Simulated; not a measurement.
Starting geometry of a relaxation of a model of amorphous Al₂₈O₄₄Si, as a machine-learned potential (CHGNet) left it. It is a model cell: composition and starting density were chosen by hand, and all elements were melted together.

```xyz
73
Lattice="9.3141 0.0000 0.0000 0.0000 9.3141 0.0000 0.0000 0.0000 9.3141" Properties=species:S:1:pos:R:3 pbc="T T T"
Al     4.5848     8.8472     2.9648
Al     3.5760     8.2723     8.8561
Al     8.1468     4.4425     7.9400
Al     0.4881     3.4453     5.8742
Al     4.7385     6.3430     4.9451
Al     2.3950     8.1253     5.4544
Al     4.0189     3.6728     5.3727
Al     6.5293     4.4454     3.7995
Al     0.4406     0.2879     2.8273
Al     8.3819     2.8222     1.5218
Al     1.7527     3.7404     2.8936
Al     0.1287     0.7366     9.0802
Al     1.4625     3.8203     9.0401
Al     6.6616     1.1740     3.0332
Al     5.2893     0.1505     6.0024
Al     0.1793     6.1517     4.2995
Al     4.6729     4.1035     8.7426
Al     7.7660     7.3810     2.7234
Al     1.4986     7.0595     1.4789
Al     2.6595     1.6526     7.3411
Al     8.8035     7.3020     8.7159
Al     3.9931     5.8937     2.0434
Al     3.4969     1.7118     1.1292
Al     2.5511     1.3383     4.4402
Al     5.9778     7.1293     0.6825
Al     6.3926     2.8194     6.6583
Al     6.0254     1.0109     9.2490
Al     2.2529     5.8418     7.1231
O      7.8287     1.4865     0.3873
O      5.5593     0.6501     1.7219
O      2.2679     5.4701     2.3440
O      7.8100     5.5731     3.2231
O      7.7182     7.1933     0.8282
O      0.9645     6.4927     9.2026
O      3.2171     0.6939     8.8735
O      2.9726     4.7448     8.5032
O      2.9327     7.5481     7.3616
O      1.3873     6.6660     5.6001
O      8.9280     4.0130     0.2652
O      4.9063     2.5340     0.2964
O      5.7843     7.7477     6.1515
O      8.2332     7.3403     5.0014
O      3.2857     7.5273     1.2176
O      6.3542     5.5454     5.4131
O      2.3723     3.1218     1.2450
O      3.2496     0.7975     2.7215
O      0.8126     4.5636     7.2835
O      0.8898     9.1221     1.1548
O      0.6622     4.3634     4.3359
O      6.1012     1.1497     7.2801
O      6.3209     4.0509     7.9676
O      3.9965     2.8616     6.9938
O      3.4455     0.4280     5.9463
O      5.5971     0.4711     4.2798
O      7.0424     2.9284     2.7363
O      7.9843     9.2840     2.9769
O      8.9450     8.8373     7.9689
O      1.3978     9.2849     4.3505
O      3.7619     7.6934     4.2504
O      5.7549     7.4727     2.4592
O      5.3944     8.4350     8.9457
O      5.0784     5.5585     0.6192
O      3.0329     3.0392     4.0192
O      5.7409     3.1940     5.0328
O      8.1565     3.2253     6.5283
O      4.8525     5.1878     3.4633
O      3.6318     5.3225     5.8975
O      0.3574     7.2517     2.8494
O      1.6000     2.1004     5.8794
O      7.8491     6.2696     7.5021
O      0.3942     2.2055     2.6118
O      1.1712     2.0795     8.4152
Si     7.1632     6.8149     6.0665
```

The numbers are results of PBE, scalar-relativistic without spin-orbit coupling (plane waves to 420 eV, PAW), not measurements. Sampling: the zone centre alone; Fermi-Dirac width 0.02 eV; no spin polarisation. The cell may change its volume and shape.

Neighbours within Al-Al 2.66 Å, Al-O 2.46 Å, Al-Si 2.55 Å, O-O 1.58 Å, O-Si 2.12 Å, Si-Si 2.60 Å count as bonded. Two cations that share two anions don't count as bonded, nor two that share one unless they lie closer than Al-Al 2.59 Å, Al-Si 2.48 Å, Si-Si 2.38 Å.

Task: What does the relaxation do?

Result: The energy falls by 19 meV/atom in 14 steps, and the largest force component goes from 0.35 to 0.010 eV/Å. Self-consistency was reached. The volume changes by -3.0 %, to 784.2 Å³ (the energy change holds a step of up to some meV/atom where a fresh plane-wave basis is taken at the new cell). Stress components of up to 0.0 GPa stay. Mean coordination at one set of cut-offs (metal atoms count anions alone where O, N, F or Cl are present): Al 4.71 to 4.68, O 3.09 to 3.07, Si 4.00 to 4.00.

Task: Which 6 atoms move most, and how (Å, apart from the cell's own change and a common shift)?

Result: 
```json
[
 {"atom": "Al22", "dx": "-0.31", "dy": "-0.36", "dz": "-0.62"},
 {"atom": "Al5", "dx": "-0.24", "dy": "-0.22", "dz": "-0.37"},
 {"atom": "O66", "dx": "-0.14", "dy": "-0.10", "dz": "-0.40"},
 {"atom": "Al28", "dx": "-0.26", "dy": "0.17", "dz": "0.29"},
 {"atom": "O41", "dx": "0.22", "dy": "0.13", "dz": "0.30"},
 {"atom": "O36", "dx": "0.00", "dy": "0.15", "dz": "0.33"}
]
```
